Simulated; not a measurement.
Defect: interstitial H in monoclinic ZrO2 strained by +1.5 % along x and y, z held, charge state +1. These are PBE, PAW (plane waves to 420 eV) values and carry that method's errors.

The input:

Input:
```yaml
crystal:
  lattice:
    - [10.53435539, 0.0, 0.0]
    - [0.0, 10.64079631, 0.0]
    - [-1.8341888, 0.0, 10.6048104]
  atoms:
    - { symbol: Zr, position: [0.1412609, 0.2309699, 0.3610048] }
    - { symbol: Zr, position: [0.1382829, 0.2292247, 0.8516978] }
    - { symbol: Zr, position: [0.1374495, 0.7276376, 0.3529462] }
    - { symbol: Zr, position: [0.1375458, 0.7281219, 0.8518778] }
    - { symbol: Zr, position: [0.636447, 0.2271503, 0.3543964] }
    - { symbol: Zr, position: [0.6380434, 0.2292731, 0.8528096] }
    - { symbol: Zr, position: [0.6384509, 0.7287896, 0.3542953] }
    - { symbol: Zr, position: [0.6387056, 0.7295903, 0.8528453] }
    - { symbol: Zr, position: [0.363147, 0.2719682, 0.1450612] }
    - { symbol: Zr, position: [0.3629094, 0.2712614, 0.6463132] }
    - { symbol: Zr, position: [0.3638124, 0.7698125, 0.1455788] }
    - { symbol: Zr, position: [0.3625658, 0.7704056, 0.6448114] }
    - { symbol: Zr, position: [0.8500191, 0.2810977, 0.14725] }
    - { symbol: Zr, position: [0.8623383, 0.2707103, 0.6454058] }
    - { symbol: Zr, position: [0.8631695, 0.7716906, 0.1460814] }
    - { symbol: Zr, position: [0.8617268, 0.7708493, 0.6469282] }
    - { symbol: Zr, position: [0.3629605, 0.4789375, 0.3955893] }
    - { symbol: Zr, position: [0.3621164, 0.4788716, 0.8952955] }
    - { symbol: Zr, position: [0.3618939, 0.9777, 0.395151] }
    - { symbol: Zr, position: [0.3650396, 0.9788767, 0.8930416] }
    - { symbol: Zr, position: [0.8622784, 0.4797804, 0.396753] }
    - { symbol: Zr, position: [0.8628284, 0.4792018, 0.8938391] }
    - { symbol: Zr, position: [0.8670914, 0.9817972, 0.4010222] }
    - { symbol: Zr, position: [0.8632184, 0.9798332, 0.8962894] }
    - { symbol: Zr, position: [0.1523774, 0.0115879, 0.1043695] }
    - { symbol: Zr, position: [0.137848, 0.02017, 0.602689] }
    - { symbol: Zr, position: [0.138471, 0.5207364, 0.1027596] }
    - { symbol: Zr, position: [0.1377818, 0.521534, 0.603528] }
    - { symbol: Zr, position: [0.6380542, 0.0208722, 0.1032953] }
    - { symbol: Zr, position: [0.6371478, 0.0207157, 0.6043237] }
    - { symbol: Zr, position: [0.6360838, 0.5250974, 0.1017469] }
    - { symbol: Zr, position: [0.637731, 0.5206869, 0.6032351] }
    - { symbol: O, position: [0.0318567, 0.0829605, 0.4166848] }
    - { symbol: O, position: [0.0355168, 0.0856457, 0.9252721] }
    - { symbol: O, position: [0.0329878, 0.5850609, 0.4233587] }
    - { symbol: O, position: [0.0333588, 0.5838886, 0.9230745] }
    - { symbol: O, position: [0.5317386, 0.0842885, 0.4220564] }
    - { symbol: O, position: [0.5352467, 0.083635, 0.921766] }
    - { symbol: O, position: [0.5338603, 0.5830291, 0.4215346] }
    - { symbol: O, position: [0.5324712, 0.5860771, 0.922102] }
    - { symbol: O, position: [0.4657634, 0.4171663, 0.0766742] }
    - { symbol: O, position: [0.466195, 0.4159102, 0.5764527] }
    - { symbol: O, position: [0.4662408, 0.9158325, 0.0756681] }
    - { symbol: O, position: [0.465322, 0.9162766, 0.5761975] }
    - { symbol: O, position: [0.9675747, 0.4109678, 0.0750578] }
    - { symbol: O, position: [0.9670611, 0.4147582, 0.5755747] }
    - { symbol: O, position: [0.9599947, 0.921687, 0.078865] }
    - { symbol: O, position: [0.9667589, 0.9145225, 0.5766031] }
    - { symbol: O, position: [0.4650212, 0.33259, 0.3267013] }
    - { symbol: O, position: [0.4664023, 0.3338075, 0.8271689] }
    - { symbol: O, position: [0.466679, 0.8338813, 0.3268953] }
    - { symbol: O, position: [0.4674052, 0.8343592, 0.8254588] }
    - { symbol: O, position: [0.966532, 0.3347764, 0.3191616] }
    - { symbol: O, position: [0.9668804, 0.3346352, 0.8252072] }
    - { symbol: O, position: [0.9662117, 0.8340302, 0.3330647] }
    - { symbol: O, position: [0.9672262, 0.8355111, 0.82704] }
    - { symbol: O, position: [0.0267065, 0.1528014, 0.1822486] }
    - { symbol: O, position: [0.0336039, 0.1644603, 0.6725277] }
    - { symbol: O, position: [0.0330043, 0.6641514, 0.1726657] }
    - { symbol: O, position: [0.0328291, 0.6649511, 0.6735164] }
    - { symbol: O, position: [0.5339275, 0.1658875, 0.1722358] }
    - { symbol: O, position: [0.533796, 0.1657142, 0.6727724] }
    - { symbol: O, position: [0.533771, 0.6667069, 0.1728802] }
    - { symbol: O, position: [0.5345185, 0.6659579, 0.6719731] }
    - { symbol: O, position: [0.2260072, 0.371692, 0.4892632] }
    - { symbol: O, position: [0.2263324, 0.3716629, 0.9887057] }
    - { symbol: O, position: [0.2261598, 0.8717537, 0.4874116] }
    - { symbol: O, position: [0.2273592, 0.8721431, 0.9875526] }
    - { symbol: O, position: [0.7267629, 0.3706049, 0.4881943] }
    - { symbol: O, position: [0.7246413, 0.3753444, 0.9879161] }
    - { symbol: O, position: [0.725464, 0.870502, 0.4906142] }
    - { symbol: O, position: [0.7283114, 0.8738435, 0.9896602] }
    - { symbol: O, position: [0.2766296, 0.128407, 0.0083446] }
    - { symbol: O, position: [0.2732266, 0.1288549, 0.5086747] }
    - { symbol: O, position: [0.2730412, 0.6285221, 0.0096377] }
    - { symbol: O, position: [0.2737024, 0.6276671, 0.5095773] }
    - { symbol: O, position: [0.7716505, 0.1284208, 0.0088295] }
    - { symbol: O, position: [0.7723082, 0.1267517, 0.510477] }
    - { symbol: O, position: [0.7736683, 0.6297164, 0.0094839] }
    - { symbol: O, position: [0.7740388, 0.627603, 0.510242] }
    - { symbol: O, position: [0.2664142, 0.121163, 0.2565846] }
    - { symbol: O, position: [0.2740963, 0.121154, 0.7585913] }
    - { symbol: O, position: [0.2735308, 0.6199245, 0.259266] }
    - { symbol: O, position: [0.2735522, 0.6216317, 0.7595697] }
    - { symbol: O, position: [0.7791292, 0.1177657, 0.2634456] }
    - { symbol: O, position: [0.7742406, 0.1217868, 0.7610282] }
    - { symbol: O, position: [0.7740077, 0.622344, 0.260018] }
    - { symbol: O, position: [0.7741278, 0.621741, 0.7599231] }
    - { symbol: O, position: [0.2237089, 0.3749779, 0.2381639] }
    - { symbol: O, position: [0.2268049, 0.3781649, 0.7386222] }
    - { symbol: O, position: [0.227465, 0.8758076, 0.2375095] }
    - { symbol: O, position: [0.2264937, 0.8774882, 0.7380393] }
    - { symbol: O, position: [0.7229026, 0.3802407, 0.2382759] }
    - { symbol: O, position: [0.7268269, 0.3781544, 0.7385111] }
    - { symbol: O, position: [0.726353, 0.878242, 0.2399556] }
    - { symbol: O, position: [0.7267237, 0.8786956, 0.7399433] }
    - { symbol: H, position: [-0.0387804, 0.0882724, 0.2040176] }
  symmetry: { detect: false }
basis:
  ecutwfc: 420
  ecutrho_ratio: 4
  xc_grid: 2
kpoints:
  mp_grid: { grid: [1, 1, 1] }
hamiltonian:
  xc: pbe
  dispersion: none
  pseudopotentials: { kind: paw }
total_charge: 1
scf:
  occupations: { method: fermi_dirac, width: 0.01 }
  n_extra_bands: 27
  lower_state_search: "off"
relax:
  f_tol: 0.025
  max_steps: 70
  adjacent_minimum: "off"
  escape_saddle: false
output:
  forces: true
```

Output (shortened: later set-up and iteration lines, positions, band rows cut):

```
Relaxation: its limit of steps is 70 (relax.max_steps)
WARN dft: RAYON_NUM_THREADS=4 ignored (pool sized by the plan → 4); use --threads N
Pseudopotentials: kind: paw
Pseudopotential: Zr, paw, valence charge 12
Pseudopotential: O, paw, valence charge 6
Pseudopotential: H, paw, valence charge 1
Functional definition: PBE
Crystal: 97 atoms, lattice volume = 1188.735 Å³
Basis set: ecut = 420 eV, 23221 PW (Γ), exchange–correlation on 144×144×144 points (8 copies of the dense FFT grid, shifted against one another)
Bands: 411, of which v1, the nominal top of the filled ones, is band 384 counted from 1 (383 counted from 0)
Symmetry: 1 space group operations
k-points: 1
Initial density: superposition of atomic densities (neutral atoms scaled as one to the charged cell's electrons …
Initial wavefunctions: pseudopotential atomic-orbital guess
Eigensolver: davidson (1 slots, one band per worker (no LLC map))
Functional: x = pbe(κ = 0.804, μ = 0.2195149727645171), c = pbe(β = 0.06672455060314922)
SCF iter   1: F=—  HF=-170394.930533 eV  |F-HF|=—  |Δ(HF+E_count)|=         —  Δρ=3.79e-3  dr2=8.75e-2  ethr=1.77e-3  ⟨swp⟩=5.0  Hψ=1615  notcnv=0
all-band conjugate gradients solve this SCF's bands
preconditioner: auto → Resta (q_TF=auto, 2.537 Å⁻¹)
SCF iter   2: F=—  HF=-170394.915141 eV  |F-HF|=—  |Δ(HF+E_count)|=   1.54e-2  Δρ=1.84e-3  dr2=1.96e-2  ethr=1.14e-5  ⟨swp⟩=3.0  Hψ=998  notcnv=0  defer=21
SCF iter   3: F=—  HF=-170394.918652 eV  |F-HF|=—  |Δ(HF+E_count)|=   3.51e-3  Δρ=8.23e-4  dr2=4.89e-3  ethr=2.55e-6  ⟨swp⟩=3.0  Hψ=610  notcnv=0  defer=21
SCF iter   4: F=—  HF=-170394.922688 eV  |F-HF|=—  |Δ(HF+E_count)|=   4.04e-3  Δρ=1.53e-4  dr2=2.22e-4  ethr=6.37e-7  ⟨swp⟩=2.0  Hψ=748  notcnv=0  defer=21
SCF iter   5: F=—  HF=-170394.922806 eV  |F-HF|=—  |Δ(HF+E_count)|=   1.18e-4  Δρ=7.99e-5  dr2=6.84e-5  ethr=2.89e-8  ⟨swp⟩=2.0  Hψ=667  notcnv=0  defer=21
SCF iter   6: F=-170394.922801 eV  HF=-170394.922805 eV  |F-HF|=3.58e-6  |Δ(HF+E_count)|=   1.16e-6  Δρ=3.57e-5  dr2=1.44e-5  ethr=2.03e-9  ⟨swp⟩=3.0  Hψ=1530  notcnv=0
SCF 1 converged in 6 iterations: F = -170394.922801 eV  dr2 = 1.44e-5
relax step   1: F+E_penalty+E_count = -170394.92280114 eV  Δ(F+E_penalty+E_count) = +0.000e0 eV  max|allowed force component| = 1.574e0 eV/Å  Δτ_max = 0.0000 Å  (6 SCF iters, dr2 threshold 1.56e-5 eV, accepted)
density extrapolation: transplant  |δρ|_rms = 4.731e-2 e/Å³  SAD shift = 7.575e-2 e/Å³
SCF 2 converged in 6 iterations: F = -170395.166990 eV  dr2 = 2.67e-5
relax step   2: F+E_penalty+E_count = -170395.16698953 eV  Δ(F+E_penalty+E_count) = -2.442e-1 eV  max|allowed force component| = 7.643e-1 eV/Å  Δτ_max = 0.1477 Å  (6 SCF iters, dr2 threshold 1.00e-4 eV, accepted)
density extrapolation: transplant  |δρ|_rms = 4.736e-2 e/Å³  SAD shift = 9.808e-2 e/Å³
SCF 3 converged in 6 iterations: F = -170395.210235 eV  dr2 = 2.31e-5
relax step   3: F+E_penalty+E_count = -170395.21023494 eV  Δ(F+E_penalty+E_count) = -4.325e-2 eV  max|allowed force component| = 2.911e0 eV/Å  Δτ_max = 0.2000 Å  (6 SCF iters, dr2 threshold 3.65e-5 eV, accepted)
density extrapolation: transplant  |δρ|_rms = 4.763e-2 e/Å³  SAD shift = 3.870e-2 e/Å³
SCF 4 converged in 6 iterations: F = -170395.439030 eV  dr2 = 6.78e-6
relax step   4: F+E_penalty+E_count = -170395.43902976 eV  Δ(F+E_penalty+E_count) = -2.288e-1 eV  max|allowed force component| = 8.901e-1 eV/Å  Δτ_max = 0.2000 Å  (6 SCF iters, dr2 threshold 1.00e-4 eV, accepted)
density extrapolation: transplant  |δρ|_rms = 4.752e-2 e/Å³  SAD shift = 1.962e-2 e/Å³
SCF 5 converged in 4 iterations: F = -170395.467182 eV  dr2 = 6.23e-5
relax step   5: F+E_penalty+E_count = -170395.46718232 eV  Δ(F+E_penalty+E_count) = -2.815e-2 eV  max|allowed force component| = 7.313e-2 eV/Å  Δτ_max = 0.0346 Å  (4 SCF iters, dr2 threshold 7.40e-5 eV, accepted)
density extrapolation: transplant  |δρ|_rms = 4.751e-2 e/Å³  SAD shift = 8.346e-3 e/Å³
SCF 6 converged in 7 iterations: F = -170395.468011 eV  dr2 = 3.10e-8
relax step   6: F+E_penalty+E_count = -170395.46801122 eV  Δ(F+E_penalty+E_count) = -8.289e-4 eV  max|allowed force component| = 6.958e-2 eV/Å  Δτ_max = 0.0173 Å  (7 SCF iters, accepted)
density extrapolation: transplant  |δρ|_rms = 4.752e-2 e/Å³  SAD shift = 4.607e-3 e/Å³
SCF 7 converged in 7 iterations: F = -170395.467928 eV  dr2 = 1.75e-8
relax step   7: F+E_penalty+E_count = -170395.46792822 eV  Δ(F+E_penalty+E_count) = +8.300e-5 eV  max|allowed force component| = 4.444e-2 eV/Å  Δτ_max = 0.0052 Å  (7 SCF iters, rejected (line search))
density extrapolation: transplant  |δρ|_rms = 4.752e-2 e/Å³  SAD shift = 3.412e-3 e/Å³
SCF 8 converged in 6 iterations: F = -170395.468692 eV  dr2 = 9.52e-8
relax step   8: F+E_penalty+E_count = -170395.46869218 eV  Δ(F+E_penalty+E_count) = -6.810e-4 eV  max|allowed force component| = 1.432e-2 eV/Å  Δτ_max = 0.0025 Å  (6 SCF iters, accepted)
SCF converged after 6 iterations
Free energy (F): -170395.468692 eV
Harris-Foulkes:  -170395.468692 eV  (|F-HF|=5.15e-8)
Internal energy: -170395.468692 eV  (E = F + TS)
E sigma→0 (E₀):  -170395.468692 eV
Fermi energy:    11.529148 eV
--- Per-component energies (eV) ---
  E_band       = -3515.216696
  E_kinetic    = 21880.141315
  E_local      = -42162.638382  (includes V_loc(G=0)·N_el)
  E_nonlocal   = 5481.136641
  E_hartree    = 14136.057049
  E_xc         = -9944.410748
  E_vxc        = -12197.155931  (∫ρ·V_xc dr)
  E_paw        = -104594.323844  (= ΣΔE_a)
  E_vpaw       = -4788.970391  (= ΣTr[D̂ρ^β])
  E_aug_tail   = 0.157263  (compensation charges beyond the density's cutoff)
  E_ewald      = -55191.587987
  E_smearing   = -0.000000  (= −TS)
  E_closure    = -0.000000  (closes the sum)
  E_deformation_potential = 19.243159  (in the stress; not in F)
  Σ components = -170395.468692   (vs F -170395.468692, Δ=0.00e0)
  [band-id]    e_kinetic+e_local+e_nonlocal+2·e_hartree+e_vxc+e_vpaw+e_augmentation_tail = -3515.215388   (vs E_band -3515.216696, Δ=1.31e-3)
--- Forces (eV/Å), atoms counted from 1 ---
  atom   1  Zr    -0.00004927    -0.00512872     0.00005005
  atom   2  Zr    -0.00192926    -0.00371326     0.00170533
  atom   3  Zr     0.00050447     0.00409563    -0.00181314
  atom   4  Zr    -0.00065993     0.00699639     0.00556896
  atom   5  Zr     0.00074828    -0.00339453     0.00087866
  atom   6  Zr     0.00074395    -0.00075514     0.00069430
  atom   7  Zr     0.00163360     0.00234285    -0.00022979
  atom   8  Zr     0.00152015     0.00128682     0.00049797
  atom   9  Zr     0.00324183    -0.00235285     0.00029439
  atom  10  Zr    -0.00067778    -0.00138166     0.00131305
  atom  11  Zr     0.00152917     0.00489298    -0.00094122
  atom  12  Zr     0.00137636     0.00251213     0.00184575
  atom  13  Zr    -0.00394817    -0.00266057    -0.00021942
  atom  14  Zr     0.00046037     0.00044628     0.00124968
  atom  15  Zr    -0.00324512     0.00178557    -0.00103217
  atom  16  Zr     0.00148014     0.00310801    -0.00081494
  atom  17  Zr     0.00010094     0.00138229    -0.00137769
  atom  18  Zr     0.00114783     0.00008905     0.00224695
  atom  19  Zr    -0.00076778    -0.00302475    -0.00578231
  atom  20  Zr     0.00274107    -0.00242116     0.00596589
  atom  21  Zr     0.00030225    -0.00105753    -0.00301844
  atom  22  Zr    -0.00171086     0.00086890     0.00030713
  atom  23  Zr    -0.00106913    -0.00238378    -0.00013630
  atom  24  Zr    -0.00337517    -0.00161422    -0.00564833
  atom  25  Zr    -0.01432160     0.01027443     0.00223662
  atom  26  Zr    -0.00064021    -0.00048697    -0.00029374
  atom  27  Zr    -0.00184591     0.00181539     0.00010212
  atom  28  Zr     0.00077045     0.00071458     0.00092780
  atom  29  Zr     0.00584605     0.00041045     0.00237225
  atom  30  Zr    -0.00143924    -0.00060428    -0.00225453
  atom  31  Zr     0.00386188     0.00035653     0.00134741
  atom  32  Zr     0.00011224     0.00208733    -0.00126434
  atom  33  O      0.00333351     0.00000404     0.00374714
  atom  34  O      0.00167833     0.00361673     0.00134615
  atom  35  O     -0.00275426    -0.00142920     0.00017122
  atom  36  O     -0.00155301     0.00019373     0.00093923
  atom  37  O     -0.00032265     0.00128263     0.00005015
  atom  38  O      0.00095216    -0.00080244    -0.00278064
  atom  39  O     -0.00351498    -0.00204841     0.00040660
  atom  40  O     -0.00296535    -0.00099162    -0.00073235
  atom  41  O      0.00118510    -0.00098154    -0.00017101
  atom  42  O      0.00171896    -0.00095969     0.00123904
  atom  43  O     -0.00037029     0.00105259     0.00071148
  atom  44  O     -0.00136649    -0.00102251     0.00045419
  atom  45  O      0.00266387    -0.00375259    -0.00041550
  atom  46  O      0.00121954     0.00119752     0.00201868
  atom  47  O      0.00423406     0.00707788    -0.00215260
  atom  48  O     -0.00071452     0.00086925     0.00316027
  atom  49  O     -0.00028344     0.00326335    -0.00014434
  atom  50  O     -0.00235668     0.00169251     0.00043155
  atom  51  O      0.00222500     0.00027680    -0.00029319
  atom  52  O      0.00075754    -0.00004188    -0.00120936
  atom  53  O     -0.00230345     0.00007131     0.00120067
  atom  54  O      0.00020865    -0.00175118    -0.00001716
  atom  55  O      0.00287765     0.00294881    -0.00211230
  atom  56  O      0.00208426    -0.00384569     0.00008808
  atom  57  O      0.00090448    -0.00784744     0.00190705
  atom  58  O     -0.00243543     0.00212604     0.00030887
  atom  59  O      0.00501510    -0.00173938     0.00033717
  atom  60  O      0.00190677    -0.00173264    -0.00149338
  atom  61  O     -0.00245858     0.00265134     0.00130234
  atom  62  O     -0.00326747     0.00102842    -0.00100545
  atom  63  O      0.00066537     0.00051738    -0.00042768
  atom  64  O     -0.00089634     0.00033995    -0.00204286
  atom  65  O      0.00096167     0.00313350     0.00131385
  atom  66  O      0.00127803     0.00173075    -0.00023978
  atom  67  O     -0.00218516    -0.00047302     0.00059460
  atom  68  O      0.00565181    -0.00686784    -0.00683944
  atom  69  O      0.00186567    -0.00015579    -0.00036263
  atom  70  O     -0.00056487    -0.00126536    -0.00268517
  atom  71  O     -0.00029651    -0.00023925     0.00027824
  atom  72  O      0.00035806    -0.00099549     0.00126652
  atom  73  O      0.00025804     0.00361629     0.00058968
  atom  74  O     -0.00025674     0.00248739    -0.00130603
  atom  75  O     -0.00089055    -0.00089868     0.00133346
  atom  76  O     -0.00205591    -0.00032951     0.00021746
  atom  77  O      0.00098468    -0.00000522     0.00341244
  atom  78  O     -0.00112138    -0.00181508    -0.00240498
  atom  79  O     -0.00136247    -0.00197751    -0.00059299
  atom  80  O     -0.00164182    -0.00091315     0.00063696
  atom  81  O      0.00090259     0.00004908     0.00065279
  atom  82  O     -0.00082463     0.00276666    -0.00096975
  atom  83  O      0.00200365    -0.00371225     0.00198973
  atom  84  O      0.00151191    -0.00127885    -0.00130157
  atom  85  O      0.00260173    -0.00031859    -0.00503359
  atom  86  O     -0.00036111     0.00004949     0.00109413
  atom  87  O      0.00033682    -0.00176728     0.00036119
  atom  88  O     -0.00074034    -0.00131103     0.00017623
  atom  89  O     -0.00119929    -0.00246546     0.00103279
  atom  90  O     -0.00028353     0.00208881    -0.00101854
  atom  91  O     -0.00043945    -0.00272526     0.00567830
  atom  92  O      0.00005780     0.00012433    -0.00212441
  atom  93  O      0.00132122    -0.00087260    -0.00009569
  atom  94  O      0.00000166    -0.00043482    -0.00043423
  atom  95  O      0.00110425    -0.00120581     0.00137782
  atom  96  O      0.00059691    -0.00144379     0.00026767
  atom  97  H     -0.00609455     0.00164083    -0.00641728
  max |Σ_I F_I| component: 4.78e-5 eV/Å
--- Band table ---
  band table: none
--- Relaxed structure (8 steps of the walk, 7 accepted, 0 SCFs on fresh bases) ---
  F+E_penalty+E_count = -170395.46869218 eV   max|allowed force component| = 1.432e-2 eV/Å
```
